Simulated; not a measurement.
An input for C/BN (001) superlattice on BN, mixed-cation interfaces in a 1x2 pattern:

Input:
```yaml
crystal:
  lattice:
    - [2.5630414, 0.0, 0.0]
    - [0.0, 5.126082799, 0.0]
    - [0.0, 0.0, 21.442658783]
  atoms:
    - { symbol: B, position: [0.0, 0.0, 1.0] }
    - { symbol: C, position: [0.0, 0.5, 0.0] }
    - { symbol: C, position: [0.5, 0.0, 0.0410729] }
    - { symbol: C, position: [0.5, 0.5, 0.0410729] }
    - { symbol: C, position: [0.5, 0.25, 0.0821459] }
    - { symbol: C, position: [0.5, 0.75, 0.0821459] }
    - { symbol: C, position: [0.0, 0.25, 0.1232188] }
    - { symbol: C, position: [0.0, 0.75, 0.1232188] }
    - { symbol: C, position: [0.0, 0.0, 0.1642917] }
    - { symbol: C, position: [0.0, 0.5, 0.1642917] }
    - { symbol: C, position: [0.5, 0.0, 0.2053646] }
    - { symbol: C, position: [0.5, 0.5, 0.2053646] }
    - { symbol: C, position: [0.5, 0.25, 0.2464376] }
    - { symbol: C, position: [0.5, 0.75, 0.2464376] }
    - { symbol: C, position: [0.0, 0.25, 0.2875105] }
    - { symbol: C, position: [0.0, 0.75, 0.2875105] }
    - { symbol: C, position: [0.0, 0.0, 0.3285834] }
    - { symbol: C, position: [0.0, 0.5, 0.3285834] }
    - { symbol: C, position: [0.5, 0.0, 0.3696563] }
    - { symbol: C, position: [0.5, 0.5, 0.3696563] }
    - { symbol: C, position: [0.5, 0.25, 0.4107293] }
    - { symbol: C, position: [0.5, 0.75, 0.4107293] }
    - { symbol: C, position: [0.0, 0.25, 0.4518022] }
    - { symbol: C, position: [0.0, 0.75, 0.4518022] }
    - { symbol: B, position: [0.0, 0.0, 0.4928751] }
    - { symbol: C, position: [0.0, 0.5, 0.4928751] }
    - { symbol: N, position: [0.5, 0.0, 0.5351355] }
    - { symbol: N, position: [0.5, 0.5, 0.5351355] }
    - { symbol: B, position: [0.5, 0.25, 0.5773959] }
    - { symbol: B, position: [0.5, 0.75, 0.5773959] }
    - { symbol: N, position: [0.0, 0.25, 0.6196563] }
    - { symbol: N, position: [0.0, 0.75, 0.6196563] }
    - { symbol: B, position: [0.0, 0.0, 0.6619167] }
    - { symbol: B, position: [0.0, 0.5, 0.6619167] }
    - { symbol: N, position: [0.5, 0.0, 0.7041771] }
    - { symbol: N, position: [0.5, 0.5, 0.7041771] }
    - { symbol: B, position: [0.5, 0.25, 0.7464376] }
    - { symbol: B, position: [0.5, 0.75, 0.7464376] }
    - { symbol: N, position: [0.0, 0.25, 0.788698] }
    - { symbol: N, position: [0.0, 0.75, 0.788698] }
    - { symbol: B, position: [0.0, 0.0, 0.8309584] }
    - { symbol: B, position: [0.0, 0.5, 0.8309584] }
    - { symbol: N, position: [0.5, 0.0, 0.8732188] }
    - { symbol: N, position: [0.5, 0.5, 0.8732188] }
    - { symbol: B, position: [0.5, 0.25, 0.9154792] }
    - { symbol: B, position: [0.5, 0.75, 0.9154792] }
    - { symbol: N, position: [0.0, 0.25, 0.9577396] }
    - { symbol: N, position: [0.0, 0.75, 0.9577396] }
basis:
  ecutwfc: 420
  ecutrho_ratio: 4
  xc_grid: 2
kpoints:
  mp_grid: { grid: [9, 5, 1] }
hamiltonian:
  xc: pbe
  dispersion: none
  pseudopotentials: { kind: paw }
scf:
  n_extra_bands: 16
  occupations: { method: fermi_dirac, width: 0.01 }
output:
  forces: true
  stress: true
  eigenstates:
    kpoints:
      - [0, 0, 0]
      - [0, 0, 0.5]
      - [0.5, 0.5, 0]
    e_range: [-4.0, 6.0]
    localisation: true
relax:
  f_tol: 0.025
  max_steps: 80
  cell: { fix: [a, b, angles], stress_tol: 0.1 }
```

Computed with PBE (plane waves to 420 eV, PAW). Scalar-relativistic, without spin–orbit coupling. Its k-point mesh 9×5×1, Fermi–Dirac width 0.01 eV.

### Question
Write the closing report of this run, without the band table and long remarks, to eight decimals at most.

### Answer
```
SCF converged after 4 iterations
Free energy (F): -12522.487317 eV
Harris-Foulkes:  -12522.487317 eV  (|F-HF|=2.26e-10)
Internal energy: -12522.487317 eV  (E = F + TS)
E sigma→0 (E₀):  -12522.487317 eV
Fermi energy:    14.326621 eV
--- Per-component energies (eV) ---
  E_band       = 686.621087
  E_kinetic    = 4411.215050
  E_local      = -3638.196560  (includes V_loc(G=0)·N_el)
  E_nonlocal   = 1315.293800
  E_hartree    = 929.561366
  E_xc         = -2282.485140
  E_vxc        = -2835.594330  (∫ρ·V_xc dr)
  E_paw        = -4855.477174  (= ΣΔE_a)
  E_vpaw       = -425.222124  (= ΣTr[D̂ρ^β])
  E_aug_tail   = 0.001412  (compensation charges beyond the density's cutoff)
  E_ewald      = -8402.400070
  E_smearing   = 0.000000  (= −TS)
  E_closure    = 0.000000  (closes the sum)
  Σ components = -12522.487317   (vs F -12522.487317, Δ=0.00e0)
--- Forces (eV/Å), atoms counted from 1 ---
  atom   1  B      0.00000000     0.00000000     0.00099086
  atom   2  C     0.00000000    0.00000000    -0.00114853
  atom   3  C     0.00000000    0.00000000    -0.00342553
  atom   4  C     0.00000000    0.00000000    -0.00307481
  atom   5  C     0.00000000     0.00207578     0.00258972
  atom   6  C      0.00000000    -0.00207578     0.00258972
  atom   7  C      0.00000000    -0.00028777    -0.00016388
  atom   8  C     0.00000000     0.00028777    -0.00016388
  atom   9  C     0.00000000    0.00000000    -0.00085047
  atom  10  C     0.00000000    0.00000000    -0.00016337
  atom  11  C     0.00000000    0.00000000    -0.00181971
  atom  12  C      0.00000000     0.00000000     0.00288128
  atom  13  C      0.00000000     0.00010394     0.00012844
  atom  14  C     0.00000000    -0.00010394     0.00012844
  atom  15  C      0.00000000    -0.00032996    -0.00051102
  atom  16  C     0.00000000     0.00032996    -0.00051102
  atom  17  C     0.00000000    0.00000000    -0.00172530
  atom  18  C      0.00000000     0.00000000     0.00115727
  atom  19  C     0.00000000    0.00000000    -0.00004320
  atom  20  C     0.00000000    0.00000000    -0.00191163
  atom  21  C     0.00000000    -0.00124973     0.00055914
  atom  22  C      0.00000000     0.00124973     0.00055914
  atom  23  C      0.00000000     0.00185001     0.00083614
  atom  24  C     0.00000000    -0.00185001     0.00083614
  atom  25  B      0.00000000     0.00000000     0.00378503
  atom  26  C      0.00000000     0.00000000     0.00166466
  atom  27  N     0.00000000    0.00000000    -0.00017816
  atom  28  N     0.00000000    0.00000000    -0.00102697
  atom  29  B     0.00000000     0.00214159     0.00239121
  atom  30  B      0.00000000    -0.00214159     0.00239121
  atom  31  N     0.00000000     0.00022446    -0.00208769
  atom  32  N      0.00000000    -0.00022446    -0.00208769
  atom  33  B     0.00000000    0.00000000    -0.00160075
  atom  34  B     0.00000000    0.00000000    -0.00172047
  atom  35  N     0.00000000    0.00000000    -0.00102507
  atom  36  N      0.00000000     0.00000000     0.00003582
  atom  37  B      0.00000000     0.00040020    -0.00000509
  atom  38  B     0.00000000    -0.00040020    -0.00000509
  atom  39  N      0.00000000    -0.00060042     0.00000471
  atom  40  N     0.00000000     0.00060042     0.00000471
  atom  41  B      0.00000000     0.00000000     0.00224913
  atom  42  B      0.00000000     0.00000000     0.00031477
  atom  43  N     0.00000000    0.00000000    -0.00000206
  atom  44  N     0.00000000    0.00000000    -0.00038635
  atom  45  B     0.00000000     0.00134071    -0.00048994
  atom  46  B      0.00000000    -0.00134071    -0.00048994
  atom  47  N      0.00000000    -0.00107476     0.00026375
  atom  48  N     0.00000000     0.00107476     0.00026375
  max |Σ_I F_I| component: 7.44e-6 eV/Å
--- Stress (GPa, compression-positive) ---
       -6.061963       0.000000       0.000000
        0.000000      -5.799747       0.000000
        0.000000       0.000000       0.092115
  P = ⅓ Tr σ = -3.9232 GPa (-39.232 kbar)
--- Relaxed structure (5 steps of the walk, 5 accepted, 1 SCFs on fresh bases) ---
  F+E_penalty+E_count = -12522.48731657 eV   max|allowed force component| = 3.785e-3 eV/Å   (the final SCF, on the basis selected at the relaxed cell)
  cell:  # Å, volume = 283.4180 Å³
    - [2.5630414, 0.0, 0.0]
    - [0.0, 5.12608280, 0.0]
    - [0.0, 0.0, 21.57178744]
  atoms:
    - { symbol: B, position: [0.0, 0.0, 0.99990425] }
    - { symbol: C, position: [0.0, 0.5, -0.00223109] }
    - { symbol: C, position: [0.50000000, 0.0, 0.04105353] }
    - { symbol: C, position: [0.50000000, 0.5, 0.03925720] }
    - { symbol: C, position: [0.50000000, 0.24929808, 0.08140358] }
    - { symbol: C, position: [0.50000000, 0.75070192, 0.08140358] }
    - { symbol: C, position: [0.0, 0.25235948, 0.12270090] }
    - { symbol: C, position: [0.0, 0.74764052, 0.12270090] }
    - { symbol: C, position: [0.0, 0.0, 0.16359159] }
    - { symbol: C, position: [0.0, 0.5, 0.16424393] }
    - { symbol: C, position: [0.50000000, 0.0, 0.20493177] }
    - { symbol: C, position: [0.50000000, 0.5, 0.20541223] }
    - { symbol: C, position: [0.50000000, 0.24935178, 0.24641485] }
    - { symbol: C, position: [0.50000000, 0.75064822, 0.24641485] }
    - { symbol: C, position: [0.0, 0.24941159, 0.28766005] }
    - { symbol: C, position: [0.0, 0.75058841, 0.28766005] }
    - { symbol: C, position: [0.0, 0.0, 0.32932037] }
    - { symbol: C, position: [0.0, 0.5, 0.32849901] }
    - { symbol: C, position: [0.50000000, 0.0, 0.37077689] }
    - { symbol: C, position: [0.50000000, 0.5, 0.36950709] }
    - { symbol: C, position: [0.50000000, 0.25334149, 0.41138088] }
    - { symbol: C, position: [0.50000000, 0.74665851, 0.41138088] }
    - { symbol: C, position: [0.0, 0.25399535, 0.45274496] }
    - { symbol: C, position: [0.0, 0.74600465, 0.45274496] }
    - { symbol: B, position: [0.0, 0.0, 0.49572442] }
    - { symbol: C, position: [0.0, 0.5, 0.49183216] }
    - { symbol: N, position: [0.50000000, 0.0, 0.53865067] }
    - { symbol: N, position: [0.50000000, 0.5, 0.53510854] }
    - { symbol: B, position: [0.50000000, 0.24613648, 0.57846251] }
    - { symbol: B, position: [0.50000000, 0.75386352, 0.57846251] }
    - { symbol: N, position: [0.0, 0.25252453, 0.62048902] }
    - { symbol: N, position: [0.0, 0.74747547, 0.62048902] }
    - { symbol: B, position: [0.0, 0.0, 0.66220153] }
    - { symbol: B, position: [0.0, 0.5, 0.66271550] }
    - { symbol: N, position: [0.50000000, 0.0, 0.70420900] }
    - { symbol: N, position: [0.50000000, 0.5, 0.70479007] }
    - { symbol: B, position: [0.50000000, 0.24932735, 0.74646565] }
    - { symbol: B, position: [0.50000000, 0.75067265, 0.74646565] }
    - { symbol: N, position: [0.0, 0.24891236, 0.78850362] }
    - { symbol: N, position: [0.0, 0.75108764, 0.78850362] }
    - { symbol: B, position: [0.0, 0.0, 0.83098648] }
    - { symbol: B, position: [0.0, 0.5, 0.82995430] }
    - { symbol: N, position: [0.50000000, 0.0, 0.87355005] }
    - { symbol: N, position: [0.50000000, 0.5, 0.87149208] }
    - { symbol: B, position: [0.50000000, 0.25443977, 0.91450136] }
    - { symbol: B, position: [0.50000000, 0.74556023, 0.91450136] }
    - { symbol: N, position: [0.0, 0.25867905, 0.95603323] }
    - { symbol: N, position: [0.0, 0.74132095, 0.95603323] }
```

Cost: roughly 2.5 core-minutes.
